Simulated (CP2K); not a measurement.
# A short convergence ladder for C (graphite with one atom displaced, P3m1, 4 atoms in the cell)

```
C
1.0
    2.46738     0.00000     0.00000
   -1.23369     2.13681     0.00000
    0.00000     0.00000     6.73013
C
4
Direct
  0.00000   0.00000   0.25743
  0.00000   0.00000   0.75000
  0.33333   0.66667   0.25000
  0.66667   0.33333   0.75000
```

Base method: PBEsol, GPW, DZVP-MOLOPT-SR-GTH basis, GTH-PBE potentials (GTH_POTENTIALS) (CP2K).

Base settings: CUTOFF = 400 Ry; REL_CUTOFF = 40 Ry; SMEAR/METHOD = GAUSSIAN; SIGMA = 0.1 eV; KPOINTS/SCHEME = MONKHORST-PACK 5 5 2; GAMMA_CENTERED = T; XC_FUNCTIONAL = PBE:PBESOL; C/BASIS_SET = DZVP-MOLOPT-SR-GTH-q4; C/POTENTIAL = GTH-PBE-q4; METHOD = GPW.

Core times come from one kind of shared machine, to one figure; runs under 30 s give none.

**The setting basis**

Level of the last step: DFT PBEsol, GPW, TZV2P-MOLOPT-PBE-GTH basis, GTH-PBE potentials (POTENTIAL_UZH).

Moved along: C/BASIS_SET, METHOD, ADDED_MOS, C/POTENTIAL.

The second cell is the first with its lattice scaled by 0.98.

The mesh stays at the base's, so the ladder's end is converged at best in this setting alone.

The sets are ordered by size and need not be nested. The two pob sets were run with all electrons (GAPW, non-relativistic), the others with GTH potentials (GPW). Steps to or from a pob row thus change the treatment of the core as well as the basis, and the last two steps, on which the verdicts below rest, are such a pair.

Only quantities that move along the ladder and can be compared are tabulated.

| basis (functions) | energy of the compressed cell less the first (meV/atom) | pressure (GPa) | largest difference of a force vector from the last step's (eV/Å) | core time / last (rough) |
|---|---|---|---|---|
| SZV-MOLOPT-SR-GTH-q4 (16) | 56.57 | 6.88 | 0.256 | – |
| SZV-MOLOPT-GTH-q4 (16) | 66.78 | 9.99 | 0.203 | 0.7 |
| DZVP-MOLOPT-PBE-GTH-q4 (52) | 30.66 | 0.46 | 0.009 | 0.4 |
| DZVP-MOLOPT-SR-GTH-q4 (52) | 29.26 | 0.09 | 0.017 | 0.5 |
| pob-DZVP-rev2 (56) | 27.49 | -0.86 | 0.170 | – |
| TZVP-MOLOPT-PBE-GTH-q4 (68) | 30.97 | 0.58 | 0.011 | – |
| pob-TZVP-rev2 (72) | 19.53 | -2.81 | 0.017 | – |
| TZV2P-MOLOPT-PBE-GTH-q4 (116) | 28.05 | -0.21 | 0.000 | 1 |

Coarsest basis (functions) that holds the forces within 0.02 eV/Å: not settled: the last two steps still differ by 0.017 eV/Å, over half the tolerance, so the ladder does not show it.

Coarsest basis (functions) that holds the energy of the compressed cell less the first within 2 meV/atom: not settled: the last two steps still differ by 8.5 meV/atom, over half the tolerance, so the ladder does not show it.

Coarsest basis (functions) that holds the pressure within 1 GPa: not settled: the last two steps still differ by 2.6 GPa, over half the tolerance, so the ladder does not show it.

On the base run: the starting cell has typed, rounded lattice constants, without a prior relaxation at this level. Its lattice was rescaled by up to half a per cent. One atom was moved a little off its site on purpose. Values carry the incompleteness of an atom-centred basis. The GTH potentials were made for another functional than the one used.
